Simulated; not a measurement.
Unnamed-code run on NaCl (Fm-3m, 2 atoms in the cell): self-consistent single point.

Method: HSE06, PAW files made with PBE (plane waves; the unnamed code).

```xyz
2
Lattice="0.0000 2.8234 2.8234 2.8234 0.0000 2.8234 2.8234 2.8234 0.0000" Properties=species:S:1:pos:R:3 pbc="T T T"
Na     0.0000     0.0000     0.0000
Cl     2.8234     2.8234     2.8234
```

Reference input (self-consistent single point, DFT, HSE06, plane waves, PAW files made with PBE): basis.ecutwfc = 420 eV; kpoints.mp_grid.grid = 5 5 5; hamiltonian.xc = hse06; hamiltonian.pseudopotentials = {kind: paw} (the program's default PAW files); scf.occupations.method = gaussian; scf.occupations.width = 0.05 eV. This run's input differs from it in these lines:

Unnamed-code input:
```diff
@@ -11,3 +11,3 @@
 kpoints:
-  mp_grid: { grid: [5, 5, 5] }
+  mp_grid: { grid: [5, 5, 5], shift: [0.5, 0.5, 0.5] }
 hamiltonian:
```

Log, with long lists cut:

```
   [... inner SCF lines left out ...]
SCF 1 stopped early in 4 iterations: F = -2569.552199 eV  dr2 = 8.61e-4
Functional: x = pbe(κ = 0.804, μ = 0.2195149727645171) + 0.25 (exact − pbe) at short range (hse, ω = 0.20786987370883472 Å⁻¹), c = pbe(β = 0.06672455060314922); HSE06 as pw.x's `hse` composes it (authors' and Libxc's form: `xc: wpbeh`)
Exchange kernel: α = 0.2500, screened, ω = 0.2079 Å⁻¹, Wigner–Seitz truncation, v(0) = 1043.9846 eV·Å³, q-mesh 5×5×5, nearest image of the exchange supercell L = 19.96 Å, pair-density grid 15×15×15, without the augmentation charges, whose exchange [...]
SCF 2 stopped early in 5 iterations: F = -2570.500777 eV  dr2 = 8.47e-7
hybrid outer 1: dexx = +1.842e-3 eV, tail = 1.42e-5 eV
Exchange kernel: α = 0.2500, screened, ω = 0.2079 Å⁻¹, Wigner–Seitz truncation, v(0) = 1043.9846 eV·Å³, q-mesh 5×5×5, nearest image of the exchange supercell L = 19.96 Å, pair-density grid 15×15×15, without the augmentation charges, whose exchange [...]
SCF 3 converged in 3 iterations: F = -2570.500723 eV  dr2 = 4.41e-9
hybrid outer 2: dexx = +9.444e-8 eV, tail = 1.25e-8 eV, Δε = 2.22e-3 eV (about 1.23e-4 eV left of the loop's levels)
hybrid SCF converged: 2 outer / 8 inner (+4 warm-up), last move |dexx| = 9.44e-8 eV, tail = 1.25e-8 eV
Stability not checked (fock_operator)
Free energy (F): -2570.500723 eV
Frozen-core exchange: fock
Internal energy: -2570.500723 eV  (E = F + TS)
E sigma→0 (E₀):  -2570.500723 eV
Fermi energy:    3.411429 eV
--- Forces (eV/Å), atoms counted from 1 ---
  atom   1  Na     0.00000000     0.00000000     0.00000000
  atom   2  Cl     0.00000000     0.00000000     0.00000000
--- Stress (GPa, compression-positive) ---
        0.081972      -0.001506      -0.001506
       -0.001506       0.081972      -0.001506
       -0.001506      -0.001506       0.081972
  P = ⅓ Tr σ = 0.0820 GPa (0.820 kbar)
  The stress holds the Pulay correction. Without it, at fixed plane waves, as pw.x and ABINIT print it: P = 0.0722 GPa
```

The run converged, with 12 iterations in all over 3 SCF loops. Against the reference run the free energy hardly moves (within 1 meV/atom), the pressure stays at 0.08 GPa and the gap on the mesh goes from 6.465 to 6.825 eV.

The starting cell comes from a database of computed structures (which also holds hypothetical and non-ambient phases and stackings), without a prior relaxation at this level. Its lattice was rescaled by a random factor within 2.5 % of one. The unnamed code's pressure includes its estimate of the finite-basis (Pulay) stress. Another mesh or the band path of this cell gives a smaller gap, so this value is not converged in the mesh.

The mesh has a lower symmetry than the crystal, so small forces and shears that the space group forbids can appear.

The gap on the mesh is larger here because the shifted mesh leaves out Γ, where the reference mesh has both band edges. The crystal's own gap has not changed.
